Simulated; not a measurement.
## SnTe: stress against strain

SnTe (rock salt, Fm-3m, 32.911 Å³/atom at rest, cube axes along x, y and z) under a strain ε along a cube axis (axis z), the other axes held. PBE in a plane-wave DFT program (PAW, default set), 420 eV, 13×13×13 Γ-centred mesh, Fermi-Dirac smearing 0.05 eV; ions are relaxed within the symmetry of each cell. Stress is positive for a compressed cell.

Here s stands for strain and y for stress zz.

| strain (%) | stress zz (GPa) |
|---|---|
| -3.00 | ? |
| -1.50 | 1.90 |
| -1.00 | 1.23 |
| -0.50 | 0.60 |
| 0.00 | 0.00 |
| 0.50 | -0.55 |
| 1.00 | -1.07 |
| 1.50 | -1.56 |

Taking a straight line for y over the 7 complete rows: Means: s 0, y 0.079. About the means, the sum of products is -8.0650 and the sum of squares of s is 7.0000; the slope is their ratio. Least squares gives y = 0.079 - 1.1521·s. Residuals (row less fit): 0.093, -0.001, -0.055, -0.079, -0.053, 0.003, 0.089; standard error 0.076 (degrees of freedom: 5). The slope gives the elastic constant C11 = 115 ± 3 GPa.

Problem. What does the fit predict for y at s = -3.00, and how far is the calculated value from it?

Solution. y = 0.079 - 1.1521 × (-3.0) = 3.535 GPa. The calculation gives 4.18 GPa, 0.645 GPa above the prediction (11.2 % of the range of y in the table). The row lies outside the fitted rows, so this is an extrapolation. From the scatter of the fitted rows alone, a prediction at this place has a standard error of 0.118 GPa, so the miss is 5.5 times that.

One order more, fitted to all 13 runs of the series, follows each within 0.02, so the miss is the next term of a smooth law. This level leaves no gap over 0.05 eV at strain -1.50, -1.00, -0.50, where the mesh may be coarse. SnTe stands in this structure, which distorts at low temperature. Rows are the converged runs of the series near zero and its far end; series whose fitted rows scatter by over a few per cent of the range, as at a crossing or softening among them, aren't shown in this form. Most that stay on the fit to the last digits aren't either.
